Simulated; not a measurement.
## Pressure series in TaN

Base system: TaN in the rock salt structure (space group Fm-3m, No. 225; a = 4.376 Å).

Cell and atoms are relaxed at each pressure.

Method: PBEsol (PAW; 420 eV plane waves; scalar-relativistic without spin-orbit coupling).

Two rows of this table had their results exchanged by mistake.

```csv
pressure,volume per atom (Å³),shortest distance (Å),band gap
P = −2 GPa,10.53,2.192,zero
P = −1 GPa,10.50,2.190,zero
P = 0.9 GPa,10.22,2.170,zero
P = 2.1 GPa,10.41,2.184,zero
P = 4.5 GPa,10.34,2.179,zero
P = 9 GPa,10.45,2.186,zero
P = 15 GPa,10.08,2.160,zero
P = 22.5 GPa,9.90,2.148,zero
P = 30 GPa,9.75,2.136,zero
```

### Question
Which two?

### Answer
The rows for P = 0.9 GPa and P = 9 GPa: the volume has to fall steadily with pressure, so 10.45 Å³ belongs to P = 0.9 GPa and 10.22 Å³ to P = 9 GPa.

Relaxations keep the symmetry of their start, so a distortion to a lower symmetry or another phase is not found. The cell may lie outside the range where this phase exists.
